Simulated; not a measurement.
By PBEsol, the system below comes out a metal.

Input:

```
CELL_PARAMETERS angstrom
      3.19027     0.00000     0.00000
      0.00000     3.19027     0.00000
      1.59513    -1.59513     2.25586
ATOMIC_POSITIONS crystal
  Hf 0.00000 0.00000 0.00000
  N  0.50000 0.50000 0.00000
```

Space group of this cell: Fm-3m, rock salt. The cell is taken as given; by PBEsol its mean pressure is -1.9 GPa.

These are PBEsol (plane waves, PAW) values and carry that method's errors.

Varied: the period of the mesh across the current. Costs are rough processor-time ratios of whole runs on one shared host; the tightest setting serves as the reference and is not exact either. The current runs along the normal of (001).

| setting | rough cost against the tightest | ballistic conductance per area (both spins) (× 10¹⁵ S/m²) |
|---|---|---|
| 8×8 | about 1/10 | 1.05 |
| 14×14 | about 1/8 | 1.11 |
| 22×22 | about 1/5 | 1.06 |
| 36×36 | about 1/3 | 1.08 |
| 64×64 | 1 | ? |

Problem. Estimate from the trend what the tightest setting gives. Which is the loosest setting from which on the ballistic conductance per area (both spins) stays within 0.11 × 10¹⁵ S/m² of that, and at what cost?

Solution. The tightest setting gives 1.07 × 10¹⁵ S/m². 8×8 suffices; its cost against the tightest setting's is about 1/10. Every setting of the series meets this tolerance; the loosest misses by 0.028 × 10¹⁵ S/m².
